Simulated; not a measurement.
Run on CaC2 (I4/mmm, 3 atoms in the cell): zone-centre phonon calculation.

Method of the run: LDA (PW92), default PAW files made with PBE (plane waves).

```xyz
3
Lattice="-1.9343 1.9343 3.2021 1.9343 -1.9343 3.2021 1.9343 1.9343 -3.2021" Properties=species:S:1:pos:R:3 pbc="T T T"
Ca     0.0000     0.0000     0.0000
C      0.0000     0.0000     3.8290
C      0.0000     0.0000     2.5752
```

Reference input (self-consistent single point, DFT, LDA (PW92), plane waves, default PAW files made with PBE): basis.ecutwfc = 420 eV; kpoints.mp_grid.grid = 12 12 12; hamiltonian.xc = lda; hamiltonian.pseudopotentials = {kind: paw} (the program's default PAW files); scf.occupations.method = fixed. This run's input differs from it in these lines:

```diff
@@ -19,6 +19,6 @@
   occupations: { method: fixed }
-output:
-  forces: true
-  eigenvalues: true
-  stress: true
+phonons:
+  method: dfpt
+  dielectric: true
+  rigid_motions: translations
```

The program printed (abridged):

```
SCF iter   1: F=—  HF=-2258.287343 eV  |F-HF|=—  |Δ(HF+E_count)|=         —  Δρ=7.07e-3  dr2=2.56e-2  ethr=1.77e-3  ⟨swp⟩=4.2  Hψ=33459  notcnv=0  defer=295
all-band conjugate gradients solve this SCF's bands
preconditioner: auto → none
SCF iter   2: F=—  HF=-2258.277760 eV  |F-HF|=—  |Δ(HF+E_count)|=   9.58e-3  Δρ=2.99e-3  dr2=1.86e-3  ethr=1.42e-4  ⟨swp⟩=2.1  Hψ=12407  notcnv=0  defer=946
SCF iter   3: F=—  HF=-2258.277102 eV  |F-HF|=—  |Δ(HF+E_count)|=   6.59e-4  Δρ=1.20e-3  dr2=3.57e-4  ethr=1.03e-5  ⟨swp⟩=2.9  Hψ=10845  notcnv=0  defer=949
SCF iter   4: F=—  HF=-2258.276973 eV  |F-HF|=—  |Δ(HF+E_count)|=   1.29e-4  Δρ=2.06e-4  dr2=1.50e-5  ethr=1.98e-6  ⟨swp⟩=2.0  Hψ=8822  notcnv=0  defer=278
SCF iter   5: F=—  HF=-2258.276967 eV  |F-HF|=—  |Δ(HF+E_count)|=   5.98e-6  Δρ=2.30e-5  dr2=1.62e-7  ethr=8.34e-8  ⟨swp⟩=2.3  Hψ=8769  notcnv=0  defer=4
SCF iter   6: F=—  HF=-2258.276968 eV  |F-HF|=—  |Δ(HF+E_count)|=   4.18e-7  Δρ=4.30e-6  dr2=6.75e-9  ethr=8.98e-10  ⟨swp⟩=2.8  Hψ=10535  notcnv=0  defer=5
SCF iter   7: F=-2258.276968 eV  HF=-2258.276968 eV  |F-HF|=9.09e-13  |Δ(HF+E_count)|=   2.21e-9  Δρ=4.61e-7  dr2=3.48e-11  ethr=1.00e-12  ⟨swp⟩=7.0  Hψ=42277  notcnv=0
SCF 1 converged in 7 iterations: F = -2258.276968 eV  dr2 = 3.48e-11
DFPT response loops at Γ: preconditioner auto → none (the input reference at scf.mixing.eps_inf says where Resta's filter doesn't serve); β = 0.50 …
── the response to a field inside a basis, on 12×12×12 k-points: an SCF that follows is theirs, and a resumed run solves both again ──
Crystal: 3 atoms, lattice volume = 47.923 Å³
Bands: 10, of which v1, the nominal top of the filled ones, is band 9 counted from 1 (8 counted from 0)
k-points: 159 of 1728
Initial density: handed on by an earlier stage of this run
Initial wavefunctions: pseudopotential atomic-orbital guess (no wavefunctions were taken with the density)
Eigensolver: Dense (159 Hₖ)
   [... lines left out ...]
Free energy (F): -2258.276968 eV
Fermi energy:    4.635252 eV
   [... lines left out ...]
        281.48      1             6.3716
        286.30      2             0.0000
        382.34      1             8.6277
       1879.53      1             0.0000
  optical modes at Γ + LO–TO along q̂ = [0.0000, 0.0000, 1.0000]:
      ω (cm⁻¹)  modes    IR ((D/Å)²/amu)
        207.70      2            17.2554
        286.30      2             0.0000
        372.78      1             6.3716
       1879.53      1             0.0000
```

The run converged in 11 iterations. 

Summary of the result:
```
Property                                                                                                                  Result
----------------------------------------------------------------------------------------  --------------------------------------
Free energy E − TS (on the zero of these files)                                                                    -2258.2770 eV
Top of the valence band (on the code's own zero)                                                                         4.64 eV
Gap on the k-point mesh                                                                                                  1.18 eV
Zone-centre frequencies (cm⁻¹; negative means imaginary)                                  0, 0, 0, 208, 208, 281, 286, 286, 1880
ε∞ at this k-point mesh, which may be far from converged in small-gap cells (xx, yy, zz)                        3.73, 3.73, 4.75
Born charges at this mesh (mean of the diagonal, e)                                                    Ca 2.26, C -1.13, C -1.13
```

The starting cell comes from a database of computed structures (which also holds hypothetical and non-ambient phases and stackings), without a prior relaxation at this level. The frequencies listed for the zone centre hold no LO-TO term.

Cost on one core of a shared machine: roughly 5 min.

Keys are those of the program.
